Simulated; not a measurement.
A short convergence ladder for CsSbF6 (R-3, 8 atoms in the cell)

```
CsSbF6
1.0
    3.90177     2.25269     2.67160
   -3.90177     2.25269     2.67160
    0.00000    -4.50538     2.67160
Cs Sb F
1 1 6
Direct
  0.50000   0.50000   0.50000
  0.00000   0.00000   0.00000
  0.69557   0.07819   0.81084
  0.30443   0.92181   0.18916
  0.81084   0.69557   0.07819
  0.18916   0.30443   0.92181
  0.07819   0.81084   0.69557
  0.92181   0.18916   0.30443
```

Base method: LDA (PW92), default PAW files made with PBE (plane waves).

Base settings: basis.ecutwfc = 420 eV; kpoints.mp_grid.grid = 5 5 5; hamiltonian.xc = lda; hamiltonian.pseudopotentials = {kind: paw} (the program's default PAW files); scf.occupations.method = fixed.

Core times come from one kind of shared machine, to one figure; runs under 30 s give none.

**Zone-centre phonons against the cutoff**

In this ladder: phonons.method = dfpt; phonons.dielectric = true; phonons.rigid_motions = translations.

The mesh stays at the base's, so the ladder's end is converged at best in this setting alone.

Frequencies are those of the unrelaxed cell, without the LO-TO term of polar crystals.

Only quantities that move along the ladder and can be compared are tabulated.

ε∞ and Born charges come from denser meshes that the program picks itself.

| basis.ecutwfc | highest zone-centre frequency (cm⁻¹) | lowest optical frequency (cm⁻¹) | largest Born charge (mean of the diagonal) (e) | mean ε∞ | core time / last (rough) |
|---|---|---|---|---|---|
| 210 eV | 302.1 | -74.7 | 3.899 | 2.175 | 0.4 |
| 295 eV | 650.5 | 51.7 | 3.965 | 2.154 | 0.6 |
| 355 eV | 629.4 | 55.6 | 3.956 | 2.158 | 0.7 |
| 420 eV | 628.6 | 56.3 | 3.953 | 2.159 | 1 |

Coarsest basis.ecutwfc that holds the mean ε∞ within 0.01 of the last step, with all finer ones: 295 eV; the step before is off by 0.016.

Coarsest basis.ecutwfc that holds the lowest optical frequency within 2 cm⁻¹ of the last step, with all finer ones: 355 eV; the step before is off by 4.7 cm⁻¹.

Coarsest basis.ecutwfc that holds the highest zone-centre frequency within 10 cm⁻¹ of the last step, with all finer ones: 355 eV; the step before is off by 22 cm⁻¹.

On the base run: the starting cell comes from a database of computed structures (which also holds hypothetical and non-ambient phases and stackings), without a prior relaxation at this level. Its lattice was rescaled by up to half a per cent.

Keys are those of the program.
